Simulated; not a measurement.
## Effect of biaxial strain −4.85 %, plane normal [001], relaxed out of plane on Co2C

The parent structure is Co2C (space group Pnnm, No. 58; a = 4.301 Å, b = 4.314 Å, c = 2.840 Å; non-magnetic). Axes: x, y, z lie along a, b, c of the conventional cell.

Modification: biaxial strain −4.85 %, plane normal [001], relaxed out of plane (Cartesian); in-plane vectors clamped, the third vector and the atoms free.

The values are results of PBEsol (PAW, no spin-orbit coupling), not measurements. Γ-centred 11×11×16 mesh, Fermi–Dirac width 0.05 eV.

Volume per atom: 8.35 Å³ (base 8.78 Å³)
Pressure (mean of the normal stresses, compression positive): 17.7 GPa (base 0.0 GPa)
Band gap: zero (base zero)
Out-of-plane strain: +5.02 % (rough)
Mean in-plane stress (compression positive): +26.5 GPa (rough)

Final structure (turned so that z lies along the plane normal):

```xyz
6
Lattice="4.0925 0.0000 0.0000 0.0000 4.1049 0.0000 0.0000 0.0000 2.9829" Properties=species:S:1:pos:R:3 pbc="T T T"
Co     1.4672     1.0432     0.0000
Co     2.6253     3.0617     0.0000
Co     0.5790     3.0956     1.4915
Co     3.5134     1.0092     1.4915
C      0.0000     0.0000     0.0000
C      2.0462     2.0524     1.4915
```

Cost of the whole job for the changed cell (relaxation, final SCF and bands): very roughly 6 core-minutes.

Without a gap, meshes like the base's 11×11×16 leave anisotropic stresses uncertain by several tenths of a GPa, and small strain energies with them. Stability against distortions was not tested. Seeded moments were not kept for the base. All final runs are without spin polarisation.
